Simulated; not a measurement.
A 95-atom cell of Al on the Hf site + O vacancy in polar orthorhombic HfO2, charge +1, off equilibrium (a step of a relaxation). All values below come from PBE, PAW (plane waves to 420 eV). 2×2×2 shifted k-points, no spin polarisation. The relaxation began from host sites, with small random moves.

```
95
Lattice="10.588 0.000 0.000 0.000 10.138 0.000 0.000 0.000 10.202" Properties=species:S:1:pos:R:3 pbc="T T T"
Al     0.225     1.364     1.296
Hf     2.482     1.353     3.869
Hf     2.816     3.713     1.327
Hf     5.130     3.721     3.872
O      0.763     0.339     3.174
O      1.207     2.732     0.106
O      1.404     2.772     2.580
O      1.884     0.312     0.601
O      3.356     4.734     3.139
O      3.857     2.354     0.047
O      4.082     2.343     2.589
O      4.587     4.722     0.586
Hf     0.165     1.346     6.425
Hf     2.510     1.306     8.994
Hf     2.827     3.714     6.422
Hf     5.121     3.725     8.980
O      0.667     0.367     8.212
O      1.221     2.726     5.144
O      1.438     2.719     7.692
O      1.931     0.347     5.699
O      3.355     4.721     8.248
O      3.861     2.347     5.157
O      4.088     2.346     7.704
O      4.580     4.734     5.697
Hf     0.176     6.422     1.313
Hf     2.482     6.414     3.871
Hf     2.777     8.752     1.300
Hf     5.116     8.795     3.872
O      0.710     5.411     3.133
O      1.262     7.822     0.065
O      1.447     7.742     2.628
O      1.928     5.405     0.591
O      3.357     9.803     3.137
O      3.859     7.421     0.053
O      4.080     7.416     2.606
O      4.583     9.804     0.592
Hf     0.179     6.413     6.422
Hf     2.479     6.425     8.978
Hf     2.823     8.792     6.415
Hf     5.118     8.785     8.965
O      0.711     5.404     8.247
O      1.212     7.795     5.156
O      1.429     7.797     7.693
O      1.928     5.418     5.693
O      3.360     9.804     8.244
O      3.855     7.419     5.154
O      4.082     7.423     7.702
O      4.581     9.792     5.684
Hf     5.458     1.349     1.319
Hf     7.811     1.316     3.847
Hf     8.072     3.695     1.357
Hf    10.410     3.727     3.874
O      6.001     0.336     3.145
O      6.514     2.725     0.053
O      6.735     2.725     2.602
O      7.235     0.365     0.646
O      8.647     4.729     3.136
O      9.188     2.298     0.033
O      9.404     2.297     2.615
O      9.876     4.718     0.588
Hf     5.459     1.352     6.418
Hf     7.750     1.341     8.917
Hf     8.120     3.719     6.416
Hf    10.454     3.725     9.018
O      6.006     0.352     8.242
O      6.499     2.720     5.145
O      6.735     2.724     7.703
O      7.232     0.346     5.700
O      8.654     4.726     8.234
O      9.156     2.354     5.144
O      9.381     2.340     7.698
O      9.875     4.731     5.684
Hf     5.472     6.426     1.323
Hf     7.768     6.415     3.880
Hf     8.106     8.729     1.329
Hf    10.405     8.835     3.908
O      6.005     5.403     3.144
O      6.510     7.787     0.054
O      6.722     7.794     2.590
O      7.231     5.404     0.587
O      8.643     9.759     3.188
O      9.127     7.437     0.096
O      9.414     7.410     2.553
Hf     5.458     6.418     6.421
Hf     7.771     6.411     8.977
Hf     8.116     8.780     6.426
Hf    10.388     8.747     8.938
O      6.006     5.411     8.252
O      6.514     7.789     5.153
O      6.721     7.795     7.704
O      7.221     5.406     5.693
O      8.611     9.786     8.201
O      9.163     7.415     5.146
O      9.376     7.418     7.690
O      9.881     9.802     5.689
```

Which atoms (counted from 1) feel the largest forces, and how much energy is released by the end of this relaxation?


```csv
atom,Fx,Fy,Fz,size (eV/Å)
Al1,2.02,3.63,1.95,4.59
Hf75,-3.45,-0.25,2.21,4.10
Hf87,1.83,-0.52,-2.88,3.46
O82,1.26,1.79,-0.69,2.29
O56,1.69,-1.30,-0.26,2.15
O8,-2.09,0.39,0.02,2.12
```
Relaxation lowers the energy by 3.77 eV.
